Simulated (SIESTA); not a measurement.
# Several settings converged on ScCd (P4mm, 2 atoms in the cell)

```xyz
2
Lattice="3.5439 0.0000 0.0000 0.0000 3.5439 0.0000 0.0000 0.0000 3.5439" Properties=species:S:1:pos:R:3 pbc="T T T"
Sc     1.7719     1.7719     1.8219
Cd     0.0000     0.0000     0.0000
```

Base method: GGA PBEsol, numerical atomic orbitals TZP, PseudoDojo PBEsol standard norm-conserving potentials (rewritten from UPF to PSML) in SIESTA.

Base settings: XC.functional = GGA; XC.authors = PBEsol; potentials = PseudoDojo PBEsol standard; PAO.BasisSize = TZP; PAO.EnergyShift = 0.01 Ry; MeshCutoff = 400 Ry; kgrid.MonkhorstPack = 4 4 4; OccupationFunction = MP; OccupationMPOrder = 0; ElectronicTemperature = 100 meV.

Core times come from one kind of shared machine, to one figure; runs under 30 s give none.

**The k-point mesh at a smearing width of 0.02 eV**

In this ladder: ElectronicTemperature = 20 meV.

Only quantities that move along the ladder and can be compared are tabulated.

```csv
kgrid.MonkhorstPack,free energy less the last step's (meV/atom),pressure (GPa),largest difference of a force vector from the last step's (eV/Å),core time / last (rough)
3 3 3,73.89,-6.31,0.011,0.2
4 4 4,70.16,-6.10,0.009,0.2
5 5 5,2.05,-6.14,0.011,–
6 6 6,-5.82,-6.32,0.004,0.2
7 7 7,0.62,-6.33,0.003,0.2
10 10 10,-0.31,-6.26,0.000,0.4
15 15 15,0.07,-6.28,0.000,0.7
18 18 18,0.00,-6.28,0.000,1
```

Coarsest kgrid.MonkhorstPack that holds the forces within 0.01 eV/Å of the last step, with all finer ones: 6 6 6, at about 0.2 of the last step's time; the step before is off by 0.011 eV/Å.

Coarsest kgrid.MonkhorstPack that holds the pressure within 0.1 GPa of the last step, with all finer ones: 6 6 6, at about 0.2 of the last step's time; the step before is off by 0.14 GPa.

Coarsest kgrid.MonkhorstPack that holds the free energy within 0.5 meV/atom of the last step, with all finer ones: 10 10 10, at about 0.4 of the last step's time; the step before is off by 0.62 meV/atom.

**The width of Fermi-Dirac smearing**

In this ladder: kgrid.MonkhorstPack = 7 7 7; OccupationFunction = FD; OccupationMPOrder = default.

Narrow widths need finer meshes than wide ones, so the last steps can hold mesh noise.

Only quantities that move along the ladder and can be compared are tabulated; pressure and forces are left out, as mesh noise rules them at narrow widths.

```tsv
ElectronicTemperature	free energy less the last step's (meV/atom)
1000 meV	-1323.90
500 meV	-353.73
300 meV	-122.39
200 meV	-47.69
100 meV	0.00
```

Widest ElectronicTemperature that holds the free energy within 5 meV/atom: not settled: the last two steps still differ by 48 meV/atom, over half the tolerance, so the ladder does not show it.

**The SCF threshold**

In this ladder: SCF.DM.Tolerance = default; SCF.DM.Converge = false; SCF.H.Converge = false; SCF.FreeE.Converge = true.

The mesh stays at the base's, so the ladder's end is converged at best in this setting alone.

Only quantities that move along the ladder and can be compared are tabulated.

```tsv
SCF.FreeE.Tolerance	free energy less the last step's (meV/atom)	pressure (GPa)	core time / last (rough)
1.0E-01 eV	34.12	-7.98	–
1.0E-02 eV	0.10	-6.09	–
1.0E-03 eV	0.01	-6.05	–
1.0E-05 eV	0.01	-6.08	–
1.0E-07 eV	0.00	-6.07	0.3
1.0E-10 eV	0.00	-6.07	0.3
1.0E-12 eV	0.00	-6.07	1
```

Coarsest SCF.FreeE.Tolerance that holds the pressure within 0.05 GPa of the last step, with all finer ones: 1.0E-02 eV; the step before is off by 1.9 GPa.

Coarsest SCF.FreeE.Tolerance that holds the free energy within 5 meV/atom of the last step, with all finer ones: 1.0E-02 eV; the step before is off by 34 meV/atom.

On the base run: the starting cell comes from a database of computed structures (which also holds hypothetical and non-ambient phases and stackings), without a prior relaxation at this level. Its lattice was rescaled by up to half a per cent. One atom was moved a little off its site on purpose. Values carry the incompleteness of an atom-centred basis. In the base run, with a pressure of about -6 GPa the cell is away from its equilibrium volume at this level. Without a gap this mesh is coarse (it stands for a supercell whose shortest vector is 14 Å).

Left out of this page: 2 runs of the series outside the window shown, repeating another row's setting, or not comparable.
